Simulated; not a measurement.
**GaNi3, pressure series**

Consider GaNi₃ in the Cu3Au type structure (space group Pm-3m, No. 221; weakly magnetic (sensitive to the mesh)).

Space group Pm-3m (No. 221); a = b = c = 3.5294 Å, α = β = γ = 90.00°

```json
[
 {"atom": "Ga", "site": "1a", "symmetry": "m-3m", "x": "0.0000", "y": "0.0000", "z": "0.0000"},
 {"atom": "Ni", "site": "3c", "symmetry": "4/mm.m", "x": "0.0000", "y": "0.5000", "z": "0.5000"}
]
```

Cell and atoms are relaxed at each pressure.

Level of theory: DFT with PBEsol, PAW potentials and a 420 eV plane-wave cutoff, no SOC.

```tsv
pressure (GPa)	volume per atom (Å³/atom)
-1	11.045
0	10.991
0.3	10.975
0.7	10.954
1.5	10.913
3	10.837
5	10.742
7.5	?
10	10.523
```

Question: Fit the third-order Birch–Murnaghan form P(V) = (3B₀/2)[(V₀/V)^(7/3) − (V₀/V)^(5/3)]·[1 + (3/4)(B₀′ − 4)((V₀/V)^(2/3) − 1)] (squares taken in P) to the rows shown and predict the withheld row.

Answer: Least squares on the printed values gives V₀ = 10.991 Å³/atom, B₀ = 206 GPa, B₀′ = 5.1; this predicts 10.629 Å³/atom, and the run gives 10.629 Å³/atom, in agreement.

The magnetic state is the one reached from the starting moments; the real material's order can differ, and small cells can't hold many antiferromagnetic ones. Load acts through the strain it causes; cell and atoms are relaxed under it. Whether these cells are dynamically stable was not tested. No other phases were tried under pressure.
